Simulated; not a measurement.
The parent structure is CdGeAs2 in the chalcopyrite structure (space group I-42d, No. 122; a = 6.0477 Å, c = 11.4884 Å). Axes: x, y, z lie along a, b, c of the conventional cell.

Structures relaxed with PBE (plane waves to 420 eV, PAW, no spin-orbit coupling).

Base:

Simulated powder pattern, Cu Kα1, λ = 1.54056 Å (kinematic, ideal powder, no thermal factors, no anomalous dispersion; the 8 strongest lines at most, above 2 %, up to 2θ = 90°):

```
2θ (°)  I/Imax (%)    hkl
------  ----------  -----
25.95          100  (112)
42.23           25  (220)
43.42           48  (204)
50.24           31  (312)
52.31           14  (116)
61.26          7.8  (400)
69.40           11  (316)
78.04           15  (424)
```

Now apply this change: uniaxial strain ε_zz = +3.00 %, all other strain components held at zero, atoms relaxed at fixed cell.

Problem. Predict the new powder pattern.

Solution. 
Simulated powder pattern, Cu Kα1, λ = 1.54056 Å (kinematic, ideal powder, no thermal factors, no anomalous dispersion; the 8 strongest lines at most, above 2 %, up to 2θ = 90°):

```csv
2θ (°),I/Imax (%),hkl
25.68,100,(112)
42.23,25,(220)
42.72,49,(204)
50.09,30,(312)
50.95,15,(116)
68.26,12,(316)
77.56,15,(424)
78.58,7.7,(228)
```

The indices refer to the base's conventional cell; one index is shown for lines that coincide.

Stability against distortions was not tested.

The program is a quantum-chemistry and plane-wave code.
